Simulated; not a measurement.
(Ga,V)N: Ga₃VN₄

A 16-atom cell of (Ga,V)N set up in the rock salt structure, which it left for fourfold coordination in a first relaxation with CHGNet, before the PBE relaxation; site fractions Ga 0.750, V 0.250, short-range order -0.11 in the first shell of the mixed sites (0 is random, a negative value favours unlike neighbours), space group P1 at the end.

Level of theory: PBE (plane waves to 420 eV, PAW). Scalar-relativistic, without spin–orbit coupling; the runs are not spin-polarised, so a possible moment on V is left out. Its k-point mesh 5×5×5, Fermi–Dirac width 0.05 eV.

volume per atom: 11.74 Å³
Ga–N bonds: 1.971 Å on average, from 1.942 to 2.000 (24)
N–V bonds: 1.985 Å on average, from 1.910 to 2.176 (8)
check of the structure type: not passed, since Ga and V end with four N neighbours each, not the six of rock salt: over a tenth of the atoms count other neighbours than the ideal type within 1.2 times their shortest bond (scaled by covalent radii), so no mixing enthalpy is given

```xyz
16
Lattice="0.0251 5.5686 4.4495 3.9242 0.6475 3.8934 4.6277 5.6974 -0.0899" Properties=species:S:1:pos:R:3 pbc="T T T"
Ga     0.3791    -0.3713    -0.6488
Ga     1.6508     2.5124     0.4299
Ga     1.2149    -0.0544     2.3810
V      4.9413     2.7035     1.1436
Ga    -0.7048     2.4094     2.6371
V      2.6538     5.5601     1.4745
Ga     2.4642     2.8055     3.3954
Ga     3.5027     5.5442     4.5601
N      2.9544     3.4085     1.5895
N      3.9973     6.1518     2.7360
N      3.6962     3.6179     4.7073
N      7.0931     6.5242     3.5505
N      1.6782     6.0923     5.0017
N      5.2165     8.9438     3.8228
N      4.7214     6.3733     5.8456
N      6.0025     9.2602     6.8916
```
